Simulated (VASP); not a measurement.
**KZnF3: stress against strain**

KZnF3 (cubic perovskite, Pm-3m, 13.364 Å³/atom and stress up to 0.01 GPa in the relaxed cell, cube axes along x, y and z) under an equal strain ε along x and y, with z held. PBEsol in VASP (plane waves, PAW), 600 eV, 8×8×8 Γ-centred mesh, Gaussian smearing 0.05 eV; ions are relaxed, or left where forces stay under 0.02 eV/Å, within the symmetry of each cell. Stress is positive for a compressed cell.

Here s stands for strain and y for stress xx.

```
strain (%)  stress xx (GPa)
----------  ---------------
-3.00                     ?
-1.50                  3.13
-1.00                  2.05
-0.50                  0.98
0.00                   0.00
0.50                  -0.91
1.00                  -1.81
1.50                  -2.61
```

### Question
Fit y against s with a straight line, and predict the withheld value at s = -3.00.

### Answer
Means: s 0, y 0.119. About the means, the sum of products is -13.415 and the sum of squares of s is 7.0000; the slope is their ratio. Least squares gives y = 0.119 - 1.9164·s. Residuals (row less fit): 0.136, 0.015, -0.097, -0.119, -0.071, -0.013, 0.146; standard error 0.117 (degrees of freedom: 5). The slope gives the elastic constants C11 + C12 = 192 ± 4 GPa (± standard error of the fit, which holds the terms cut off). At the withheld row, y = 0.119 - 1.9164 × (-3.0) = 5.868 GPa. The calculation gives 6.96 GPa, 1.092 GPa above the prediction (11.4 % of the range of y in the table). The row lies outside the fitted rows, so this is an extrapolation. From the scatter of the fitted rows alone, a prediction at this place has a standard error of 0.183 GPa, so the miss is 6.0 times that.

A polynomial of degree 2 through the 12 other runs of the series gives 6.84 there, so most of the miss is curvature that the fit leaves out. The primitive cell can neither tilt nor turn polar against its symmetry, as such crystals can under strain. Rows are the converged runs of the series near zero and its far end, less any whose ions stayed unrelaxed beside relaxed ones; series whose fitted rows scatter by over a few per cent of the range, as at a crossing or softening among them, aren't shown in this form. Most that stay on the fit to the last digits aren't either.
